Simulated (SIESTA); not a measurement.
A user runs SIESTA on Ca2CrWO6 (P-1, 20 atoms in the cell) and asks whether the run is sound. The aim is a self-consistent single point with DFT, GGA PBEsol, numerical atomic orbitals DZP, PseudoDojo PBEsol standard norm-conserving potentials (rewritten from UPF to PSML).

Cell that was meant: a = 5.6016 Å, b = 5.6031 Å, c = 7.9793 Å, α = 90.71°, β = 90.23°, γ = 90.39°.

Part of the input:

```
  2 +0.00
  3 +0.00
  4 +0.00
  5 +0.00
  6 +0.00
  7 +0.00
  8 +0.00
  9 +0.00
  10 +0.00
  11 +0.00
```

Log, with long lists cut:

```
reinit: Reading from file input.fdf

reinit: System Name: Ca2CrWO6
reinit: System Label: siesta

NOTE on units for spin output:
   [... lines left out ...]
new_DM -- step:     1
Initializing Density Matrix...

Attempting to read DM from file... Failed...
initDM: WARNING: atom 1 has a closed-shell and cannot be polarized
initDM: WARNING: atom 2 has a closed-shell and cannot be polarized
initDM: WARNING: atom 3 has a closed-shell and cannot be polarized
initDM: WARNING: atom 4 has a closed-shell and cannot be polarized
DM filled with atomic data (user-defined):

InitMesh: MESH = 64 x 64 x 90 = 368640
InitMesh: Mesh cutoff (required, used) =   350.000   351.670 Ry

stepf: Fermi-Dirac step function
        iscf     Eharris(eV)        E_KS(eV)     FreeEng(eV)     dDmax    Ef(eV) dHmax(eV)
   scf:    1   -17950.366269   -18373.748151   -18373.990328  0.726396 -2.092945 56.940357
     spin moment: {S} , |S| = {        0.0        0.0    0.00000 }     0.00000
   scf:    2   -18422.984851   -18511.327979   -18511.611037  1.022466 -4.279466 25.572759
     spin moment: {S} , |S| = {        0.0        0.0    0.00000 }     0.00000
   scf:    3   -18503.416010   -18519.906383   -18520.102085  0.223803 -3.864504 19.452843
   [... lines left out ...]
     spin moment: {S} , |S| = {        0.0        0.0    0.00000 }     0.00000
   scf:   19   -18562.729120   -18562.729126   -18562.920683  0.000279 -4.845281  0.001587
     spin moment: {S} , |S| = {        0.0        0.0    0.00000 }     0.00000
   scf:   20   -18562.729124   -18562.729125   -18562.920684  0.000104 -4.844927  0.000952
     spin moment: {S} , |S| = {        0.0        0.0    0.00000 }     0.00000
   scf:   21   -18562.729139   -18562.729132   -18562.920685  0.000055 -4.844831  0.000898
     spin moment: {S} , |S| = {        0.0        0.0    0.00000 }     0.00000
SCF Convergence by DM+H criterion
max |DM_out - DM_in|         :     0.0000545664
max |H_out - H_in|      (eV) :     0.0008977524
SCF cycle converged after 21 iterations

Using DM_out to compute the final energy and forces

siesta: E_KS(eV) =           -18562.7291

siesta: E_KS - E_eggbox =    -18562.7291

siesta: Atomic forces (eV/Ang):
     1   -0.007853    0.014228    0.100065
     2    0.007853   -0.014228   -0.100065
     3   -0.002061    0.017336    0.097183
   [... 17 lines left out ...]
   Tot   -0.000000    0.000000    0.000000
   Max    0.871490
   Res    0.428151    sqrt( Sum f_i^2 / 3N )
   Max    0.871490    constrained

Stress tensor Voigt[x,y,z,yz,xz,xy] (kbar):      155.72      167.35      154.09      -13.87      -12.97      -23.73
   [... lines left out ...]
siesta: FreeEng =    -18562.920685
siesta: Cell volume =        250.414694 Ang**3
siesta:        -159.05434948       -177.47741364  kBar
   [... lines left out ...]
    14    -0.753284    6.753284    0.000000  O
    15    -0.753682    6.753682    0.000000  O
    16    -0.753682    6.753682    0.000000  O
    17    -0.729143    6.729143    0.000000  O
    18    -0.729143    6.729143    0.000000  O
    19    -0.729999    6.729999    0.000000  O
    20    -0.729999    6.729999    0.000000  O
 Total     0.000000                0.000000
```

**Question.** Is anything amiss in this input, and did it matter?

**Answer.** The run is not sound. The fault is a spin-polarised run without starting moments. If both spin channels start alike, symmetry can keep them alike, and the run can end in a non-magnetic state; some programs refuse such an input or seed a moment themselves. To fix it, give starting moments. The run converged in 21 iterations without an error; against the sound input the free energy goes up by 116 meV/atom, the pressure goes from -13.37 to -15.91 GPa, the largest force goes from 1.245 to 1.215 eV/Å and the size of the net moment goes from 0.28 to 0.00 μB/atom.

An input that runs soundly differs in these lines (not the only fix; some lines may just follow from the change or write a value another way):
```diff
-  5 +0.00
-  6 +0.00
-  7 +0.00
-  8 +0.00
+  5 +3.00
+  6 +3.00
+  7 +1.00
+  8 +1.00
```

With that input, the run converged in 30 iterations: free energy E − TS -18565.2409 eV; Fermi level (on the code's own zero) -4.65 eV; pressure -13.37 GPa; largest force (vector length) 1.245 eV/Å; size of the cell's spin moment 5.57 μB (DFT, GGA PBEsol, numerical atomic orbitals DZP, PseudoDojo PBEsol standard norm-conserving potentials (rewritten from UPF to PSML)).

On the sound input: the starting cell comes from a database of computed structures (which also holds hypothetical and non-ambient phases and stackings), without a prior relaxation at this level. Its lattice was rescaled by a random factor within 2.5 % of one. The magnetic order is the one reached from the typed start; others were not searched systematically. Values carry the incompleteness of an atom-centred basis. With a pressure of about -13 GPa the cell is away from its equilibrium volume at this level. Forces in this geometry exceed 1 eV/Å. Without a gap this mesh is coarse (it stands for a supercell whose shortest vector is 16 Å).
